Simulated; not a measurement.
GaCuSe2: response to strain

Base system: GaCuSe2 in the chalcopyrite structure (space group I-42d, No. 122; a = 5.5700 Å, c = 11.0748 Å). Axes: x, y, z lie along a, b, c of the conventional cell.

Strains are applied to the cell and any free atomic positions relax.

All numbers come from Kohn–Sham DFT with the PBEsol functional, run with PAW and 420 eV plane waves, spin-orbit coupling left out.

Notes on the quantities. energy relative to the base: free energy F; pressure: mean of the normal stresses, compression positive.

```csv
case,band gap,energy relative to the base,shortest interatomic distance,pressure
base,0.12 eV,0 meV/atom,2.381 Å,0.00 GPa
uniaxial strain ε_xx = +0.75 %,0.09 eV,+0.4 meV/atom,2.387 Å,-0.52 GPa
uniaxial strain ε_xx = +2.25 %,zero,+3.2 meV/atom,2.401 Å,-1.5 GPa
uniaxial strain ε_xx = +3.00 %,zero,+5.7 meV/atom,2.407 Å,-2.0 GPa
```

Stability against distortions was not tested. The final runs are not spin-polarised. Gaps under 0.05 eV, about the width of the smearing, are given as zero. The zero or small gap of GaCuSe2 can change with the level of theory.
